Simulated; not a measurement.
**Worked sum: energy change on adding O to slab B from O2 (gas)**

Consider the energy change on adding O to slab B from O2 (gas). Reaction: cell B + 1/2 O2 (gas) → cell A. The sign is products less reactants.

A: a slab of TiAl (P4/mmm) cut along (101), 29 atoms, rectangular cell of 4.96 × 5.65 Å (28.0 Å²), symmetry Pm within 0.02 Å, 15.1 Å thick under 16 Å of vacuum, in-plane vectors held at the crystal's; planes from bottom to top: Ti2Al2 × 7 | O; added, foreign or displaced atoms, above the top plane: O bound to 1 Ti at 1.89 Å and 2 Al at 1.92 Å; against B it holds O more, on a cell with four atoms a plane. Spin state of A with PBE: run without spin.

B: a slab of TiAl (P4/mmm) cut along (101), 28 atoms, rectangular cell of 4.96 × 5.65 Å (28.0 Å²), symmetry P2/m within 0.02 Å, 14.1 Å thick under 16 Å of vacuum, in-plane vectors held at the crystal's; planes from bottom to top: Ti2Al2 × 7; all atoms within 0.5 Å of the crystal's sites, so no reconstruction; spin state with PBE: run without spin.

The program with PAW potentials; structures come from PBE relaxations, nuclei static, no net charge. The program runs with its default PAW set. Other levels take these structures. The lattices are those relaxed with PBE, so at other levels the solids can be strained, which adds to the spread. Larger cells are relaxed from a start prepared with the learned potential CHGNet till forces fall under 0.03 eV/Å, which some starts already meet. A dispersion term (D3(BJ), or D4 for r2SCAN) was computed beside these levels and is taken off wherever the name lacks it. Cell A has symmetry Pm within 0.02 Å and got no random move, so less symmetric positions, which may lie lower, weren't tried.

Total energies of the cells in eV, at zero smearing width. They compare only within one column; the weights balance every element.

| cell | atoms | weight | r2SCAN | PBEsol |
|---|---|---|---|---|
| A: TiAl(101) slab with O | 29 | +1 | -43203.25547 | -42545.46417 |
| B: TiAl(101) slab | 28 | −1 | -42633.05336 | -41982.99949 |
| O2 (gas) | 2 | −1/2 | -1131.96020 | -1116.56354 |

r2SCAN: (-43203.25547) − (-42633.05336) − 1/2 × (-1131.96020) = -4.222 eV.

PBEsol: (-42545.46417) − (-41982.99949) − 1/2 × (-1116.56354) = -4.183 eV.

What follows from the r2SCAN value: Per mole of the reaction as written, -4.222 eV × 96.485 = -407.4 kJ.
